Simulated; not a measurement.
## A short convergence ladder for PbTiO3 (P4mm, 5 atoms in the cell)

```
CELL_PARAMETERS angstrom
      3.88830     0.00000     0.00000
      0.00000     3.88830     0.00000
      0.00000     0.00000     4.13755
ATOMIC_POSITIONS crystal
  Ti 0.50000 0.50000 0.55008
  Pb 0.00000 0.00000 0.00000
  O  0.50000 0.50000 0.11200
  O  0.00000 0.50000 0.61200
  O  0.50000 0.00000 0.61200
```

Base method: PBE (plane waves, PAW).

Base settings: basis.ecutwfc = 30.9 Ry; kpoints.mp_grid.grid = 6 6 6; hamiltonian.xc = pbe; hamiltonian.pseudopotentials = {kind: paw} (the program's default PAW files); scf.occupations.method = fermi_dirac; scf.occupations.width = 0.0015 Ry.

**The width of Fermi-Dirac smearing**

The mesh stays at the base's, so the ladder's end is converged at best in this setting alone.

Only quantities that move along the ladder and can be compared are tabulated.

```csv
scf.occupations.width,free energy less the last step's (meV/atom),pressure (GPa),largest difference of a force vector from the last step's (eV/Å)
0.0735 Ry,-300.13,13.62,1.607
0.0367 Ry,-22.77,6.61,0.329
0.0147 Ry,-0.12,5.73,0.005
0.0073 Ry,0.00,5.72,0.000
```

Widest scf.occupations.width that holds the forces within 0.02 eV/Å of the last step, with all finer ones: 0.0147 Ry; the step before is off by 0.33 eV/Å.

Widest scf.occupations.width that holds the free energy within 2 meV/atom of the last step, with all finer ones: 0.0147 Ry; the step before is off by 23 meV/atom.

Widest scf.occupations.width that holds the pressure within 0.05 GPa of the last step, with all finer ones: 0.0147 Ry; the step before is off by 0.89 GPa.

On the base run: the starting cell has typed, rounded lattice constants, without a prior relaxation at this level. Its lattice was rescaled by up to half a per cent. One atom was moved a little off its site on purpose. In the base run, with a pressure of about 6 GPa the cell is away from its equilibrium volume at this level. The program's pressure includes its estimate of the finite-basis (Pulay) stress.

Keys are those of the program.
